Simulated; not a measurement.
Given:

```yaml
crystal:
  lattice:
    - [3.58222, 0.00000, 0.00000]
    - [0.00000, 3.58222, 0.00000]
    - [0.00000, 0.00000, 10.13253]
  atoms:
    - { symbol: Hf, position: [0.00000, 0.00000, 0.74950] }
    - { symbol: Hf, position: [0.50000, 0.50000, 0.50000] }
    - { symbol: Hf, position: [0.00000, 0.00000, 0.25050] }
    - { symbol: Zr, position: [0.50000, 0.50000, 0.00000] }
    - { symbol: O, position: [0.50000, 0.00000, 0.62473] }
    - { symbol: O, position: [0.00000, 0.50000, 0.37527] }
    - { symbol: O, position: [0.50000, 0.00000, 0.12602] }
    - { symbol: O, position: [0.00000, 0.50000, 0.87398] }
    - { symbol: O, position: [0.50000, 0.00000, 0.37527] }
    - { symbol: O, position: [0.00000, 0.50000, 0.12602] }
    - { symbol: O, position: [0.50000, 0.00000, 0.87398] }
    - { symbol: O, position: [0.00000, 0.50000, 0.62473] }
```

No spin polarisation.

Calculations: unnamed code, r2SCAN, PAW, cutoff 500 eV, without spin-orbit coupling. k-mesh 9×9×4 (Γ-centred); smearing 0.05 eV (Fermi–Dirac).

Problem. What band gap does the calculation give?

Solution. 4.01 eV.

Problem. What is the computed gap character (in this cell's own zone, which can be folded)?

Solution. Indirect, M → Γ.

These are small ordered cells, not random alloys; other orderings at the same x differ. Spin-orbit coupling, missing from the scalar runs, can matter with Hf. No phonon test of stability was made. The cell was made from HfO2 by this change: x(Zr) = 0.25, 12 atoms, P4/mmm.
